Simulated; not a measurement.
**A computed series for LiTaO3: response to strain**

The parent structure is LiTaO₃ (space group R3c, No. 161).

```
LiTaO3
1.0
    2.59590     1.49875     4.64067
   -2.59590     1.49875     4.64067
    0.00000    -2.99749     4.64067
Li Ta O
2 2 6
Direct
  0.70567   0.70567   0.70567
  0.20567   0.20567   0.20567
  0.98777   0.98777   0.98777
  0.48777   0.48777   0.48777
  0.62568   0.86923   0.26136
  0.86923   0.26136   0.62568
  0.26136   0.62568   0.86923
  0.76136   0.36923   0.12568
  0.36923   0.12568   0.76136
  0.12568   0.76136   0.36923
```

Cartesian axes are those of the cell as printed.

Strains are applied to the cell and any free atomic positions relax.

Computed with PBE/PAW, no spin-orbit coupling.

Candidates:
(a) tensor shear ε_xy = −0.89 %
(b) strain tensor (xx, yy, zz, yz, xz, xy) = (+0.33, +0.62, +0.86, −0.23, −1.14, −1.27) %
(c) uniaxial strain ε_xx = −2.96 %
(d) isotropic strain +3.88 %

Notes on the quantities. energy relative to the base: free energy F.

### Question
Order them by energy relative to the base, highest first.

### Answer
(d) isotropic strain +3.88 % (+43 meV/atom), (c) uniaxial strain ε_xx = −2.96 % (+6.8 meV/atom), (b) strain tensor (xx, yy, zz, yz, xz, xy) = (+0.33, +0.62, +0.86, −0.23, −1.14, −1.27) % (+4.4 meV/atom), (a) tensor shear ε_xy = −0.89 % (+0.9 meV/atom)

No phonon test of stability was made.
